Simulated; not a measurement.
Results of r²SCAN0 (PAW) for BN (model structure, within 0.1 Å of P6/mmm, No. 191, 6 atoms in the cell).

Settings: plane-wave cutoff 520 eV, 9×9×4 k mesh (along the axes of the cell as run), Fermi–Dirac smearing 0.01 eV, scalar-relativistic PAW data made under PBE.

Cell (relaxed with PBE-D3(BJ)):

```yaml
crystal:
  lattice:
    - [3.73522, 0.00000, 0.00000]
    - [-1.86761, 3.23479, 0.00000]
    - [0.00000, 0.00000, 7.85240]
  atoms:
    - { symbol: B, position: [0.99972, 0.99972, 0.50000] }
    - { symbol: B, position: [0.00028, 0.00000, 0.83333] }
    - { symbol: B, position: [0.00000, 0.00028, 0.16667] }
    - { symbol: N, position: [0.00062, 0.00062, 0.00000] }
    - { symbol: N, position: [0.99938, 0.00000, 0.33333] }
    - { symbol: N, position: [0.00000, 0.99938, 0.66667] }
```

What does this level give for the band gap, smallest direct gap on the k points sampled and Γ–Γ gap? Γ is that of the six-atom cell as run, which holds nearly three equal B–N repeats along c, so other k points of the two-atom repeat fold onto it.


- band gap: 4.68 eV (indirect)
- smallest direct gap on the k points sampled: 4.88 eV
- Γ–Γ gap: 7.35 eV

Note: cell and atoms aren't relaxed at this level (pressure -2.9 GPa); the cell holds nearly straight chains of alternating B and N along c, widely spaced from each other, and the level has no dispersion term, so their spacing and the moduli can rest on weak binding.

The computed numbers hold no vibrational or temperature effects.

A model structure was made by putting elements into a prototype or built by hand; it is no filed structure, need not be a known phase, and can be a saddle point held by its symmetry.
